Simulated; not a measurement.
Start of a relaxation of (SiC)7/(AlN)7 zinc blende (110) superlattice on SiC -1.0% (AlN held in this type, which need not be the stable form):

```yaml
crystal:
  lattice:
    - [3.06608, 0.00000, 0.00000]
    - [0.00000, 4.33599, 0.00000]
    - [0.00000, 0.00000, 21.91528]
  atoms:
    - { symbol: Si, position: [0.00000, 0.00000, 0.00000] }
    - { symbol: C, position: [0.50000, 0.25000, 0.00000] }
    - { symbol: Si, position: [0.50000, 0.50000, 0.07115] }
    - { symbol: C, position: [0.00000, 0.75000, 0.07115] }
    - { symbol: Si, position: [0.00000, 0.00000, 0.14231] }
    - { symbol: C, position: [0.50000, 0.25000, 0.14231] }
    - { symbol: Si, position: [0.50000, 0.50000, 0.21346] }
    - { symbol: C, position: [0.00000, 0.75000, 0.21346] }
    - { symbol: Si, position: [0.00000, 0.00000, 0.28462] }
    - { symbol: C, position: [0.50000, 0.25000, 0.28462] }
    - { symbol: Si, position: [0.50000, 0.50000, 0.35577] }
    - { symbol: C, position: [0.00000, 0.75000, 0.35577] }
    - { symbol: Si, position: [0.00000, 0.00000, 0.42693] }
    - { symbol: C, position: [0.50000, 0.25000, 0.42693] }
    - { symbol: Al, position: [0.50000, 0.50000, 0.49835] }
    - { symbol: N, position: [0.00000, 0.75000, 0.49835] }
    - { symbol: Al, position: [0.00000, 0.00000, 0.57006] }
    - { symbol: N, position: [0.50000, 0.25000, 0.57006] }
    - { symbol: Al, position: [0.50000, 0.50000, 0.64176] }
    - { symbol: N, position: [0.00000, 0.75000, 0.64176] }
    - { symbol: Al, position: [0.00000, 0.00000, 0.71346] }
    - { symbol: N, position: [0.50000, 0.25000, 0.71346] }
    - { symbol: Al, position: [0.50000, 0.50000, 0.78517] }
    - { symbol: N, position: [0.00000, 0.75000, 0.78517] }
    - { symbol: Al, position: [0.00000, 0.00000, 0.85687] }
    - { symbol: N, position: [0.50000, 0.25000, 0.85687] }
    - { symbol: Al, position: [0.50000, 0.50000, 0.92857] }
    - { symbol: N, position: [0.00000, 0.75000, 0.92857] }
```

All values below come from PBE (plane waves to 420 eV, PAW). Scalar-relativistic, without spin–orbit coupling. Its k-point mesh 8×6×1, Fermi–Dirac width 0.01 eV.

Held fixed: cell quantities a, b, angles; free forces relaxed under 0.02 eV/Å.

Task: What does it relax into, and how much energy is released?

Result: The energy falls by 0.303 eV, and the end has space group Pmm2, which the start had and the run cannot lower.

```yaml
crystal:
  lattice:
    - [3.06608, 0.00000, 0.00000]
    - [0.00000, 4.33599, 0.00000]
    - [0.00000, 0.00000, 21.84849]
  atoms:
    - { symbol: Si, position: [0.00000, 0.99114, 0.00078] }
    - { symbol: C, position: [0.50000, 0.23167, 0.00130] }
    - { symbol: Si, position: [0.50000, 0.48078, 0.07145] }
    - { symbol: C, position: [0.00000, 0.73216, 0.07057] }
    - { symbol: Si, position: [0.00000, 0.98161, 0.14223] }
    - { symbol: C, position: [0.50000, 0.23298, 0.14257] }
    - { symbol: Si, position: [0.50000, 0.48097, 0.21346] }
    - { symbol: C, position: [0.00000, 0.73247, 0.21346] }
    - { symbol: Si, position: [0.00000, 0.98161, 0.28470] }
    - { symbol: C, position: [0.50000, 0.23298, 0.28436] }
    - { symbol: Si, position: [0.50000, 0.48078, 0.35548] }
    - { symbol: C, position: [0.00000, 0.73216, 0.35635] }
    - { symbol: Si, position: [0.00000, 0.99114, 0.42614] }
    - { symbol: C, position: [0.50000, 0.23167, 0.42562] }
    - { symbol: Al, position: [0.50000, 0.50649, 0.49739] }
    - { symbol: N, position: [0.00000, 0.76878, 0.49698] }
    - { symbol: Al, position: [0.00000, 0.01725, 0.56959] }
    - { symbol: N, position: [0.50000, 0.26995, 0.57049] }
    - { symbol: Al, position: [0.50000, 0.51676, 0.64179] }
    - { symbol: N, position: [0.00000, 0.77017, 0.64142] }
    - { symbol: Al, position: [0.00000, 0.01689, 0.71346] }
    - { symbol: N, position: [0.50000, 0.27019, 0.71346] }
    - { symbol: Al, position: [0.50000, 0.51676, 0.78514] }
    - { symbol: N, position: [0.00000, 0.77017, 0.78550] }
    - { symbol: Al, position: [0.00000, 0.01725, 0.85734] }
    - { symbol: N, position: [0.50000, 0.26995, 0.85643] }
    - { symbol: Al, position: [0.50000, 0.50649, 0.92953] }
    - { symbol: N, position: [0.00000, 0.76878, 0.92994] }
```
